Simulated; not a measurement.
Start of a relaxation of fcc Pt (0 0 1) on zinc-blende ZnS (0 0 1) (film strained to the substrate, started from cuts of the bulks and a machine-learned relaxation; slabs S5Zn6 and Pt12, which can lie off the formulas), prepared with a machine-learned potential:

```xyz
23
Lattice="3.8492 0.0000 0.0254 0.0000 3.8492 0.0134 -0.4461 1.7087 28.0915" Properties=species:S:1:pos:R:3 pbc="T T T"
S     -0.1036     1.9377     2.4805
S     -0.0681     1.9409     7.8842
S      1.8531     3.8743     5.1892
S     -0.1940     1.8737    13.2952
S      1.8170     3.8272    10.6172
Zn    -0.0658     3.8645     3.7889
Zn     1.7836     1.9157     0.9896
Zn    -0.0841     3.8560     9.2467
Zn     1.8623     1.9471     6.5408
Zn    -0.4613     3.7556    14.7840
Zn     1.7630     1.8951    11.9963
Pt     1.3170     1.7393    18.7496
Pt     3.2452     3.6655    18.7580
Pt     3.2812     1.7547    16.6850
Pt     1.3757     3.6750    16.6168
Pt     1.2644     1.7108    22.9963
Pt     3.1949     3.6364    23.0264
Pt     3.2114     1.7240    20.8746
Pt     1.2875     3.6464    20.8743
Pt     1.2511     1.6996    27.2806
Pt     3.1831     3.6222    27.2017
Pt     3.1804     1.7024    25.1375
Pt     1.2574     3.6285    25.1397
```

The numbers are results of PBE (plane waves to 420 eV, PAW), not measurements. No spin–orbit coupling; the runs are not spin-polarised. Its k-point mesh 8×8×1, Fermi–Dirac width 0.05 eV.

Held fixed: cell quantities a, b, gamma; free forces relaxed under 0.04 eV/Å.

**Question.** What does it relax into, and how much energy is released?

**Answer.** The energy falls by 0.203 eV, and the end has space group P1.

```xyz
23
Lattice="3.8490 -0.0001 0.0440 -0.0001 3.8492 0.0213 -0.3093 1.7664 27.9306" Properties=species:S:1:pos:R:3 pbc="T T T"
S     -0.1759     1.9196     2.3943
S     -0.2304     1.8911     7.8392
S      1.7236     3.8302     5.1500
S     -0.2962     1.8578    13.2830
S      1.6621     3.8001    10.5934
Zn    -0.1854     3.8369     3.7656
Zn     1.7616     1.9249     0.9788
Zn    -0.2461     3.8083     9.2110
Zn     1.7099     1.8984     6.4997
Zn    -0.3188     3.7730    14.7313
Zn     1.6445     1.8680    11.9447
Pt     1.5569     1.8213    18.7293
Pt     3.4818     3.7461    18.7418
Pt     3.5050     1.8333    16.7421
Pt     1.5828     3.7584    16.5857
Pt     1.5083     1.7985    22.8324
Pt     3.4326     3.7228    22.9041
Pt     3.4568     1.8098    20.7991
Pt     1.5323     3.7343    20.8098
Pt     1.4622     1.7761    27.0691
Pt     3.3894     3.7014    26.9500
Pt     3.4096     1.7874    24.9404
Pt     1.4854     3.7119    24.9356
```
